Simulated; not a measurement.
# MgTe: energy against volume

MgTe (zinc blende, F-43m, 33.375 Å³/atom at rest, cube axes along x, y and z) under an equal strain ε along all three axes. PBEsol in a plane-wave DFT program (PAW, default set), 420 eV, 9×9×9 Γ-centred mesh, Fermi-Dirac smearing 0.05 eV; ions are relaxed within the symmetry of each cell.

Here V stands for volume and E for E less E0.

| volume (Å³/atom) | E less E0 (meV/atom) | pressure (GPa) |
|---|---|---|
| 30.461 | ? | ? |
| 31.413 | 14.33 | 2.48 |
| 31.896 | 7.91 | 1.79 |
| 32.384 | 3.44 | 1.15 |
| 32.877 | 0.83 | 0.55 |
| 33.375 | 0.00 | -0.01 |
| 33.878 | 0.87 | -0.53 |
| 34.387 | 3.35 | -1.02 |
| 34.900 | 7.37 | -1.48 |
| 35.418 | 12.86 | -1.91 |

The 9 complete rows are fitted with the third-order Birch-Murnaghan form, a cubic in V^(-2/3), E against V. With u = V^(-2/3) - 0.0965, the rows have u = 0.0039447, 0.0029281, 0.0019267, 0.0009403, -0.0000314, -0.0009887, -0.0019335, -0.0028625, -0.0037777. Least squares gives E = 0.002 + 26.0·u + 910974·u² + 829113·u³. Residuals (row less fit): -0.001, 0.001, 0.000, -0.003, -0.002, 0.004, -0.001, -0.003, 0.000; standard error 0.003 (degrees of freedom: 5). Its minimum lies at u = -0.0000143, so V0 = (0.0964857)^(-3/2) = 33.37. There d²E/du² = 1822000 and d³E/du³ = 4975000, so B0 = (4/9) × 33.37^(-7/3) × 1822000 × 0.160218 = 36.2 GPa (the last factor turns the table's units into GPa).

Q: Estimate the missing E (V = 30.461); what did the run itself give?

A: u = 0.0060268, so E = 0.002 + 26.0 × 0.0060268 + 910974 × 0.0060268² + 829113 × 0.0060268³ = 33.429 meV/atom. The calculation gives 33.40 meV/atom, 0.029 meV/atom below the prediction (0.1 % of the range of E in the table). The row lies outside the fitted rows, so this is an extrapolation. The fitted rows scatter only by rounding.

Other structures, which can take over under pressure, weren't tried. MgTe stands in this structure, whereas wurtzite is the usual form. Rows are the converged runs of the series near zero and its far end; series whose fitted rows scatter by over a few per cent of the range, as at a crossing or softening among them, aren't shown in this form.
